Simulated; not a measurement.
```xyz
24
Lattice="4.1192 0.0000 0.0000 0.0000 4.1192 0.0000 0.0000 0.0000 35.9560" Properties=species:S:1:pos:R:3 pbc="T T T"
Sr     0.0000     0.0000     0.0811
S      2.0596     2.0596     0.0061
Sr     2.0596     2.0596     3.1195
S      0.0000     0.0000     3.1397
Sr     0.0000     0.0000     6.2014
S      2.0596     2.0596     6.1942
Sr     2.0596     2.0596     9.2664
S      0.0000     0.0000     9.2736
Sr     0.0000     0.0000    12.3483
S      2.0596     2.0596    12.3281
Sr     2.0596     2.0596    15.3867
S      0.0000     0.0000    15.4616
Y      0.0000     0.0000    18.4135
As     2.0596     2.0596    18.4449
Y      2.0596     2.0596    21.3510
As     0.0000     0.0000    21.3294
Y      0.0000     0.0000    24.2496
As     2.0596     2.0596    24.2593
Y      2.0596     2.0596    27.1742
As     0.0000     0.0000    27.1646
Y      0.0000     0.0000    30.0728
As     2.0596     2.0596    30.0944
Y      2.0596     2.0596    33.0104
As     0.0000     0.0000    32.9789
```

These are PBE (plane waves to 420 eV, PAW) values and carry that method's errors. Spin–orbit coupling is left out. Its k-point mesh 9×9×1, Fermi–Dirac width 0.05 eV.

Q: This cell holds two materials in layers. Name them, and give its gap.

A: A (001) superlattice of 6 layers of SrS and 6 of YAs (both in the rock salt type), in-plane lattice that of YAs; the cell holds Sr6S6Y6As6.
```
Quantity                                                                                                                                                                             Result
----------------------------------------------------------------------  -------------------------------------------------------------------------------------------------------------------
strain of bulk SrS held on this lattice, in plane and along the normal                                                                                                -3.82 %, then +1.43 %
PBE gap of the superlattice by band count                                                                                         none or nearly none, so that it is metallic at this level
band offsets                                                            not given, since the middle of a layer isn't like its bulk (the averaged potential bends, or planes rumple or pair)
```
